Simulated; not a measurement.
A15 Nb3Sn (cubic form, which distorts at low temperature) was calculated with PBEsol (PAW).

Settings: plane-wave cutoff 520 eV, 12×12×12 k mesh, Fermi–Dirac smearing of a width set by the program, no spin polarisation, scalar-relativistic PAW data made under PBE.

Computed at the level's own relaxed cell.

### Question
Predict the elastic constant C12, Voigt–Reuss–Hill bulk modulus, Young modulus, Poisson ratio, Voigt–Reuss–Hill shear modulus (Hill average), elastic constant C11 and elastic constant C44.

### Answer

- elastic constant C12 = 129 GPa
- Voigt–Reuss–Hill bulk modulus = 176 GPa
- Young modulus = 127 GPa
- Poisson ratio = 0.380
- Voigt–Reuss–Hill shear modulus (Hill average) = 45.9 GPa
- elastic constant C11 = 272 GPa
- elastic constant C44 = 33.9 GPa

Measured, for comparison: elastic constant C44 39.6 GPa (300 K, not corrected to a static lattice; as tabulated in Lu and Klein (1997), arXiv:cond-mat/9704251). Computed (rounded) less measured: elastic constant C44 -14 %.

Note: symmetry holds this phase in the static calculation, where it need not be a minimum.

Elastic constants are with the ions relaxed.

Spin–orbit coupling is not included.

Computed values are for the static lattice.

The result took about 50 core-minutes (a rough figure).

The program is a first-principles code.
